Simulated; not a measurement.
Start of a relaxation of (InP)2/(MgSe)2 wurtzite (11-20) superlattice on MgSe (InP and MgSe held in this type, which need not be the stable form):

```
CELL_PARAMETERS angstrom
      7.37385     0.00000     0.00000
      0.00000     6.86427     0.00000
      0.00000     0.00000     8.46940
ATOMIC_POSITIONS crystal
  In 0.00000 0.00000 0.00000
  P  0.00000 0.37600 0.00000
  In 0.66667 0.50000 0.00000
  P  0.66667 0.87600 0.00000
  In 0.50000 0.00000 0.24865
  P  0.50000 0.37600 0.24865
  In 0.16667 0.50000 0.24865
  P  0.16667 0.87600 0.24865
  Mg 0.00000 0.00000 0.49865
  Se 0.00000 0.37600 0.49865
  Mg 0.66667 0.50000 0.49865
  Se 0.66667 0.87600 0.49865
  Mg 0.50000 0.00000 0.75000
  Se 0.50000 0.37600 0.75000
  Mg 0.16667 0.50000 0.75000
  Se 0.16667 0.87600 0.75000
```

Computed with PBE (plane waves to 420 eV, PAW). No spin–orbit coupling. Its k-point mesh 3×4×3, Fermi–Dirac width 0.01 eV.

Held fixed: cell quantities a, b, angles; free forces relaxed under 0.02 eV/Å.

### Question
What does it relax into, and how much energy is released?

### Answer
The energy falls by 0.354 eV, and the end has space group Pca2_1, which the start had and the run cannot lower.

```
CELL_PARAMETERS angstrom
      7.37385     0.00000     0.00000
      0.00000     6.86427     0.00000
      0.00000     0.00000     8.50392
ATOMIC_POSITIONS crystal
  In 0.99138 0.00266 0.01688
  P  0.00016 0.37440 0.99389
  In 0.67528 0.50266 0.01688
  P  0.66650 0.87440 0.99389
  In 0.49138 0.00266 0.23177
  P  0.50016 0.37440 0.25476
  In 0.17528 0.50266 0.23177
  P  0.16650 0.87440 0.25476
  Mg 0.00081 0.99738 0.49656
  Se 0.00217 0.37756 0.49742
  Mg 0.66585 0.49738 0.49656
  Se 0.66449 0.87756 0.49742
  Mg 0.50081 0.99738 0.75209
  Se 0.50217 0.37756 0.75123
  Mg 0.16585 0.49738 0.75209
  Se 0.16449 0.87756 0.75123
```
